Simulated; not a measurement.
Band offset of ZnSe/CdS (001) on ZnSe by the potential line-up, from a (001) superlattice of 6 double layers of ZnSe and 6 of CdS (both in the zinc blende type), in-plane lattice that of ZnSe; the last plane of CdS is replaced by that of ZnSe, so both interfaces are alike; the cell holds Zn6Se7Cd6S5 (CdS held in this type, which need not be the stable form). Offsets are the edge of CdS less that of ZnSe.

Values marked by level come from PBE (plane waves to 420 eV, PAW); HSE06 (plane waves to 420 eV, PAW). Geometries and values that name no level are of the first. Spin–orbit coupling is left out; PBE gaps are too small against experiment. Its k-point mesh 6×6×1, Fermi–Dirac width 0.01 eV. HSE06 ran on meshes of its own (5×5×4, 5×5×3); its edges and gaps are taken over the mesh and over extra points off it, mostly where PBE has its edges.

| quantity (eV) | ZnSe | CdS |
|---|---|---|
| valence edge over the bulk's mean potential (HSE06) | 0.737 | 0.520 |
| conduction edge over the same (HSE06) | 2.991 | 2.521 |

In the superlattice the mean electrostatic potential energy in CdS lies -0.131 eV against that in ZnSe (PBE).

### Question
Work out the offsets and the type of alignment.

### Answer
Valence: 0.520 − (0.737) + (-0.131) = -0.348 eV. Conduction: 2.521 − (2.991) + (-0.131) = -0.601 eV. The junction is type II (staggered).
